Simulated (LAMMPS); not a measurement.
Symmetric tilt boundaries about [001] in Cu (fcc) at 0 K, each the lowest of many starting structures.

All values are model results, not measurements: classical force field (static), pair style eam, the elements' _smf7.eam files (smf7), run in LAMMPS.

| rotation (°) | energy | Σ | excess volume | plane |
|---|---|---|---|---|
| 61.9 | 0.824 J/m² | 17 | 0.26 Å | (530) |
| 64 | 0.811 J/m² | 89 | 0.26 Å | (850) |
| 67.4 | 0.757 J/m² | 13 | 0.24 Å | (320) |
| 71.1 | 0.702 J/m² | 37 | 0.21 Å | (750) |
| 73.7 | 0.644 J/m² | 25 | 0.24 Å | (430) |
| 77.3 | 0.548 J/m² | 41 | 0.20 Å | (540) |
| 79.6 | 0.482 J/m² | 61 | 0.17 Å | (650) |
| 81.2 | 0.431 J/m² | 85 | 0.14 Å | (760) |
| 82.4 | 0.391 J/m² | 113 | 0.12 Å | (870) |
| 84.5 | 0.306 J/m² | 221 | 0.10 Å | (11 10 0) |

Caution (rows 79.6; 81.2; 84.5): the lowest energy was reached by under three starts, so a lower structure may have been missed.
